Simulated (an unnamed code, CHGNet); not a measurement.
# Lattice parameter c of GePd₂ (P-62m, No. 189; cell taken from a computed entry) at several levels of theory

No measured value is used here.

```csv
level (code),value (Å)
CHGNet 0.3.0,3.688
LDA (unnamed code),3.391
PBE (unnamed code),3.493
PBEsol (unnamed code),3.413
PBE-D3(BJ) (unnamed code),3.391
r²SCAN (unnamed code),3.498
r²SCAN+rVV10 (unnamed code),3.471
```

The crystal itself was run without spin with LDA, PBE, PBEsol, PBE-D3(BJ), r²SCAN, r²SCAN+rVV10; a magnetic state was not tried in these runs. CHGNet 0.3.0, LDA, PBE, PBEsol, PBE-D3(BJ), r²SCAN, r²SCAN+rVV10: the relaxation could not lower the start's symmetry, so the cell can be a saddle point above a distorted one. Cutoffs differ between the levels. The unnamed code's density-functional and Hartree–Fock values are scalar-relativistic unless marked +SOC, with PAW data made under PBE.

Machine-learned potentials (CHGNet 0.3.0) are trained on DFT data: a solid inside that data is no test of them.

The unnamed code is a quantum-chemistry and plane-wave program.
